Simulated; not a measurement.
A run: TiS2 with a change (S → Ru); PBEsol-D3(BJ) (PAW; 420 eV plane waves; no spin-orbit coupling).

Input:

Input:
```yaml
crystal:
  lattice:
    - [2.7648592297, 0, 0]
    - [-1.3824296149, 2.3944383308, 0]
    - [0, 0, 6.2553219162]
  atoms:
    - { symbol: Ti, position: [0, 0, 0] }
    - { symbol: Ru, position: [0.3333333333, 0.6666666667, 0.324559269] }
    - { symbol: Ru, position: [0.6666666667, 0.3333333333, 0.675440731] }
basis: { ecutwfc: 420, ecutrho_ratio: 4, xc_grid: 2, fft_grid_basis: typed }
kpoints: { mp_grid: { grid: [19, 19, 8] } }
hamiltonian:
  xc: pbesol
  dispersion: d3bj
  pseudopotentials: { kind: paw }
scf: { occupations: { method: fermi_dirac, width: 0.05 }, convergence: { dr2_threshold: 0.0000000003 } }
output: { forces: true, stress: true }
checkpoint: { write: state.ck, write_every: 1000 }
```

Output (explanatory and most iteration lines left out):

```
Pseudopotential: Ti, paw, valence charge 12
Pseudopotential: Ru, paw, valence charge 16
Crystal: 3 atoms, lattice volume = 41.412 Å³
Basis set: ecut = 420 eV, 813 PW (Γ), exchange–correlation on 40×40×90 points (8 copies of the dense FFT grid, shifted against one another)
Bands: 27, of which v1, the nominal top of the filled ones, is band 22 counted from 1 (21 counted from 0)
Symmetry: 12 space group operations
Space group: P-3m1 (ITA 164), of the structure as read, at distance tolerance 3.5e-5 Å
k-points: 290 of 2888
Functional: x = pbesol(κ = 0.804, μ = 0.12345679012345678), c = pbesol(β = 0.046)
SCF iter   1: F=—  HF=-14108.839847 eV  |F-HF|=—  |Δ(HF+E_count)|=         —  Δρ=1.11e-2  dr2=7.23e-2  ethr=1.77e-3  ⟨swp⟩=4.3  Hψ=27027  notcnv=0
SCF iter   2: F=—  HF=-14108.834558 eV  |F-HF|=—  |Δ(HF+E_count)|=   5.29e-3  Δρ=5.82e-3  dr2=2.60e-2  ethr=1.64e-4  ⟨swp⟩=2.0  Hψ=11302  notcnv=0  defer=15
SCF 1 converged in 8 iterations: F = -14108.831693 eV  dr2 = 1.67e-10
SCF converged after 8 iterations
Free energy (F): -14108.831693 eV
Internal energy: -14108.803057 eV  (E = F + TS)
E sigma→0 (E₀):  -14108.817375 eV
Entropy (-TS):   -0.028637 eV (-9.546 meV/atom)
Fermi energy:    20.795406 eV
  E_disp       = -1.898944  (pairwise vdW)
--- Forces (eV/Å), atoms counted from 1 ---
  atom   1  Ti    -0.00000000    -0.00000000     0.00000000
  atom   2  Ru     0.00000000    -0.00000000     0.00002513
  atom   3  Ru    -0.00000000     0.00000000    -0.00002513
--- Stress (GPa, compression-positive) ---
       -0.000446      -0.000000       0.000000
       -0.000000      -0.000446      -0.000000
        0.000000      -0.000000       0.000416
  P = ⅓ Tr σ = -0.0002 GPa (-0.002 kbar)
```

No phonon test of stability was made. The final runs are not spin-polarised. The cell was made from TiS2 by this change: S → Ru; the result is a hypothetical phase, not in the database extracts checked. TiRu2 changed shape or symmetry markedly on relaxing and may have left the parent's structure type. The D3 term's C6 switches between coordination references near this geometry, which can add small steps to energies.
